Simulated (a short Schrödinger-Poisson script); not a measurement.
**Symmetric double-gate stack, ZrO2 on p-type In0.53Ga0.47As**

Structure: symmetric double-gate stack, ZrO2 on p-type In0.53Ga0.47As, at 300 K.

```
layer        material  thickness (nm)  Na (cm⁻³)
-----  --------------  --------------  ---------
1                ZrO2            14.6          -
2      In0.53Ga0.47As               6       2e17
3                ZrO2            14.6          -
```

Constants are typed, rounded textbook-type inputs, not results; the design itself was drawn at random and stands for no fabricated device. ZrO2: permittivity 25, conduction-band edge (eV) 1.91, gap (eV) 5.7, electron mass (mₑ) 0.3. In0.53Ga0.47As: permittivity 13.9, conduction-band edge (eV) 0, gap (eV) 0.74, Nv at 300 K (cm⁻³) 7.7e18.

Channel valleys (confinement mass, in-plane density-of-states mass, number): Γ 0.041, 0.041, 1. At the gates, both at one voltage, the conduction-band edge of layer 1 lies 2.29 eV − eVg above the Fermi level of the channel. Gaps are held at their typed values at every temperature. Mesh 0.03 nm at interfaces.

Solved with a short Schrödinger-Poisson script written for these runs: 1D Poisson equation in equilibrium, electrons quantum, Hartree (BenDaniel-Duke, 12 states a valley, the channel's in-plane mass for all, wave functions ending at the dielectric), parabolic valleys, classical holes, full ionisation, no traps, pinning or gate leakage.

```
Vg (V)  electrons (cm⁻²)  C (μF/cm²)  Γ E0 (meV)  Γ E1 (meV)
------  ----------------  ----------  ----------  ----------
0.4               3.79e7     < 0.003       242.1      1006.1
0.5               1.80e9      0.0113       142.2       906.2
0.6              6.79e10       0.341        46.5       810.3
0.7              5.45e11        1.09       -22.9       739.8
0.8              1.30e12        1.27       -74.4       686.4
0.9              2.10e12        1.30      -122.6       636.2
1                2.92e12        1.31      -170.3       586.5
1.1              3.73e12        1.31      -218.0       536.8
1.2              4.55e12        1.31      -265.6       487.2
1.3              5.36e12        1.31      -313.2       437.6
1.4              6.18e12        1.31      -360.9       388.0
1.5              7.00e12        1.31      -408.5       338.3
1.6              7.81e12        1.31      -456.2       288.7
1.7              8.63e12        1.31      -503.8       239.1
1.8              9.44e12        1.31      -551.5       189.5
```

Gate voltages with under 1e6 electrons/cm² are left out.

Subbands count from the Fermi level. The capacitance is that of both gates.

Above a few 1e12 electrons/cm² a light Γ valley is non-parabolic and upper valleys begin to fill, which the model leaves out.
